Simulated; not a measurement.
# CO on monolayer 1H MoS2, one in a 3x3 cell, started at the site 'hollow S-S-S'

Host crystal: monolayer 1H MoS2, with a band gap (PBE, scalar-relativistic without spin-orbit coupling).

All values below come from r2SCAN, at the PBE geometry (plane waves to 500 eV, PAW).

Slab: 29 atoms; k 2x2x1, smearing 0.01 eV, dipole-corrected; single point; on the structure that PBE left under its start's symmetry; no spin, no spin-orbit, no U, no dispersion correction. At the end no host atom lies within bonding distance. In PBE it is, or lies within 0.03 eV of, the lowest of the starts that converged; the order may differ at this level.

```yaml
adsorption energy against CO(g) at the same level: -0.012 eV
change_of_the_step_from_the_bottom_to_the_top_vacuum_level_against_the_clean_slab: -0.047 eV
height of the binding atom over the mean of the host atoms within 0.3 Å of the top one: 3.883 Å
nearest_host_atoms_of_the_binding_atom: S at 4.29 Å, S at 4.30 Å, S at 4.30 Å
cost: very roughly 100 core-seconds
```

A negative adsorption energy means that the adsorbate is more stable on the surface than in its reference.
